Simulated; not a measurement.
The slab is Cu(111), 3x3 cell, 3 layers, lowest layer fixed; cell 7.6 x 7.6 Å at 60°; about 4 Å thick over the host's atoms, 9 atoms held. Method: PBE-D3(BJ) (plane waves to 420 eV, PAW). Sampling: 4x4x1 k points. The slab states were run without spin polarisation. No Hubbard U. Results hold for this slab, coverage and mesh. No zero-point or entropy terms are included. Each state was relaxed from one prepared geometry.

End state of this step: the adsorbed H takes a H ligand off the fragment of CH4 and the pair desorbs. Atoms near the product:

```csv
atom,x (Å),y (Å),z (Å)
Cu(3),1.266,2.187,5.103
Cu(6),2.506,4.380,5.112
Cu(12),3.795,2.151,5.181
Cu(18),1.265,6.530,5.137
Cu(24),0.021,4.378,5.104
C(a0),5.060,2.974,6.573
H(a1),1.787,3.912,7.839
H(a2),5.922,2.951,7.263
H(a3),4.170,2.811,7.210
H(a4),1.973,3.839,8.568
```

**Question.** What energy does it take to move H2 into the gas, one a cell, with the surface relaxed behind it, and what are its closest contacts before it leaves?

**Answer.** 0.10 eV. Its closest contacts to the rest of the cell: H(a1)...H(a3) 2.70 Å, H(a4)...H(a3) 2.78 Å, H(a1)...Cu(6) 2.86 Å.
